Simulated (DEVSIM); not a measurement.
Structure: Ru/ZrO2/SiO2/p-Si capacitor, at 300 K.

```
layer (left to right)  material  thickness (nm)  Na (cm⁻³)
---------------------  --------  --------------  ---------
1                          ZrO2            4.20          -
2                          SiO2            1.00          -
3                            Si             490     1.4e18
```

Metal gate on the left, work function 4.7 eV. Fixed charge at the semiconductor interface 2.4e11 cm⁻² (in units of +e); no interface traps.

The device is made up for the run: typed textbook-type constants, with dimensions and the other settings drawn at random. Values at 300 K.

| parameter | ZrO2 | SiO2 | Si |
|---|---|---|---|
| gap (eV) | 5.7 | 9 | 1.124 |
| affinity (eV) | 2.6 | 0.9 | 4.05 |
| permittivity | 25 | 3.9 | 11.7 |
| Nc (cm⁻³) | - | - | 2.86e19 |
| Nv (cm⁻³) | - | - | 3.1e19 |

DEVSIM, 1D Poisson equation in equilibrium, Boltzmann statistics, complete ionisation; no quantum confinement or tunnelling. Metal contacts follow the ideal Schottky-Mott rule: no Fermi-level pinning, no interface dipoles.

Problem. Tabulate band edges, carrier densities and field at 0.3 V on the gate.

Solution. Energies count from the Fermi level of the right contact; mesh points crowd at the junctions.

| x (μm) | Ec (eV) | Ev (eV) | n (cm⁻³) | p (cm⁻³) | field (V/cm) |
|---|---|---|---|---|---|
| 0.000 | 1.800 | -3.900 | < 1e2 | < 1e2 | 190000 |
| 0.0008701 | 1.817 | -3.883 | < 1e2 | < 1e2 | 190000 |
| 0.002020 | 1.839 | -3.861 | < 1e2 | < 1e2 | 190000 |
| 0.003161 | 1.861 | -3.839 | < 1e2 | < 1e2 | 190000 |
| 0.004278 | 3.591 | -5.409 | < 1e2 | < 1e2 | 1200000 |
| 0.004734 | 3.647 | -5.353 | < 1e2 | < 1e2 | 1200000 |
| 0.005281 | 0.557 | -0.567 | 1.2e10 | 9.3e9 | 450000 |
| 0.006933 | 0.628 | -0.496 | 8.0e8 | 1.4e11 | 410000 |
| 0.009537 | 0.728 | -0.396 | 1.7e7 | 6.8e12 | 350000 |
| 0.01448 | 0.877 | -0.247 | 54000 | 2.2e15 | 250000 |
| 0.02387 | 1.018 | -0.106 | 230 | 5.1e17 | 65000 |
| 0.05013 | 1.044 | -0.080 | < 1e2 | 1.4e18 | 47 |
| 0.09155 | 1.044 | -0.080 | < 1e2 | 1.4e18 | ≈ 0 |
| 0.1702 | 1.044 | -0.080 | < 1e2 | 1.4e18 | ≈ 0 |
| 0.3429 | 1.044 | -0.080 | < 1e2 | 1.4e18 | ≈ 0 |
| 0.4155 | 1.044 | -0.080 | < 1e2 | 1.4e18 | ≈ 0 |
| 0.4538 | 1.044 | -0.080 | < 1e2 | 1.4e18 | ≈ 0 |
| 0.4739 | 1.044 | -0.080 | < 1e2 | 1.4e18 | ≈ 0 |
| 0.4867 | 1.044 | -0.080 | < 1e2 | 1.4e18 | ≈ 0 |
| 0.4913 | 1.044 | -0.080 | < 1e2 | 1.4e18 | ≈ 0 |
| 0.4937 | 1.044 | -0.080 | < 1e2 | 1.4e18 | ≈ 0 |
| 0.4952 | 1.044 | -0.080 | < 1e2 | 1.4e18 | ≈ 0 |
